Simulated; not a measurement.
What x(Ga) = 0.333, 6 atoms, Imm2 does to AlN

Consider AlN in the zinc blende structure (space group F-43m, No. 216; a = 4.403 Å).

The other end (x = 1) is GaN in the zinc blende structure (space group F-43m, No. 216): 11.77 Å³/atom, gap 1.54 eV; this end may not be an ambient phase.

It is then changed as follows: Ga replaces 33.3 % of the Al, ordered in a cell of 6 atoms (starting symmetry Imm2) and fully relaxed.

The values are results of an electronic-structure code, PBE, PAW, cutoff 420 eV, spin-orbit coupling left out, earlier PAW set, not measurements. Γ-centred 13×13×13 mesh, Fermi–Dirac width 0.05 eV.

| quantity | base | changed | shift |
|---|---|---|---|
| volume per atom | 10.67 Å³ | 11.02 Å³ | +0.35 Å³ |
| density | 3.19 g/cm³ | 4.16 g/cm³ | +0.97 g/cm³ |
| band gap | 3.31 eV | 3.06 eV | -0.25 eV |
| gap character (in this cell's own zone, which can be folded) | – | direct at Γ | – |
| electron mass | 0.53 mₑ along k, 0.33 mₑ across (at X) | 0.24 mₑ along a, 0.25 mₑ along b, 0.25 mₑ along c (at Γ) | – |
| valence-band top at Γ (three highest levels, from the VBM) | 0.00, 0.00, 0.00 eV | 0.00, -0.04, -0.08 eV | – |
| mixing energy | – | +1 meV/atom | – |
| deviation of the volume from the linear (Vegard-type) interpolation | – | -0.1 % | – |
| bowing parameter b of this ordering, from Eg = [1−x] Eg[0] + x Eg[1] − b x [1−x] | – | -1.5 eV | – |
| mean first-shell distances | – | Al–N 1.906 Å (end compound 1.906 Å), Ga–N 1.972 Å (end compound 1.970 Å) | – |

Cost of the whole job for the changed cell (relaxation, final SCF and bands): about 8 core-minutes (a rough figure).

Each cell is one ordered arrangement of few atoms, which overstates ordering effects compared with a random alloy. Effective masses come from finite differences of ±0.01 Å⁻¹. Along k means along the line from Γ to the band edge. No phonon test of stability was made. This is not the structure that AlN has at room temperature and ambient pressure. This is not the structure that GaN has at room temperature and ambient pressure. Labels are those of the standard path for the cell's own space group.
